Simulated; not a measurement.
```
CELL_PARAMETERS angstrom
      3.20319     0.00000     0.00000
     -1.60160     2.77405     0.00000
      0.00000     0.00000    20.92004
ATOMIC_POSITIONS crystal
  Zr 0.00000 0.00000 0.00033
  Zr 0.33333 0.66667 0.12502
  Zr 0.66667 0.33333 0.24995
  Zr 0.00000 0.00000 0.37493
  Zr 0.33333 0.66667 0.50007
  Zr 0.66667 0.33333 0.62505
  Zr 0.00000 0.00000 0.74998
  Zr 0.33333 0.66667 0.87467
```

Computed with PBE (plane waves to 420 eV, PAW). No spin–orbit coupling. Its k-point mesh 27×27×6, Fermi–Dirac width 0.1 eV.

Task: This stack holds a planar fault. Which, and at what energy?

Result: 1 × intrinsic fault in 3C of Zr (in a parent form that need not be the stable one), layers hcccccch; about -65 mJ/m² each.
